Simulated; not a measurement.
**How far PBE and r2SCAN part for PbTiO3**

Base system: PbTiO$_{3}$ in the cubic perovskite structure (space group Pm-3m, No. 221; a = 3.967 Å).

(Cell as relaxed with PBE.)

Levels (PAW, earlier PAW set): PBE (420 eV, scalar-relativistic without spin-orbit coupling); r2SCAN (500 eV, spin-orbit coupling left out).

Each level relaxes its own structure.

```json
[
 {"quantity": "volume per atom", "PBE": "12.48 Å³", "r2SCAN": "(withheld)"},
 {"quantity": "lattice parameter a", "PBE": "396.7 pm", "r2SCAN": "(withheld)"},
 {"quantity": "band gap", "PBE": "1.66 eV", "r2SCAN": "(withheld)"},
 {"quantity": "gap character", "PBE": "indirect, X → Γ", "r2SCAN": "(withheld)"}
]
```

### Question
Predict the r2SCAN column.

### Answer

- volume per atom, r2SCAN: 12.19 Å³
- lattice parameter a, r2SCAN: 393.6 pm
- band gap, r2SCAN: 1.93 eV
- gap character, r2SCAN: indirect, X → Γ

PBE's volume per atom lies 0.29 Å³ above r2SCAN's (2.4 %); PBE's lattice parameter a lies 3.1 pm above r2SCAN's (0.8 %); PBE's band gap lies 0.27 eV below r2SCAN's; the two agree on the gap character. Neither level is exact; r2SCAN is the comparison here, not a measurement.

Spin-orbit coupling, missing from the scalar runs, can matter with Pb. Whether these cells are dynamically stable was not tested. The final runs are not spin-polarised. Many cubic perovskites are stable only at high temperature; tilts and polar distortions were not tested. This is not the structure that PbTiO3 has at room temperature and ambient pressure.
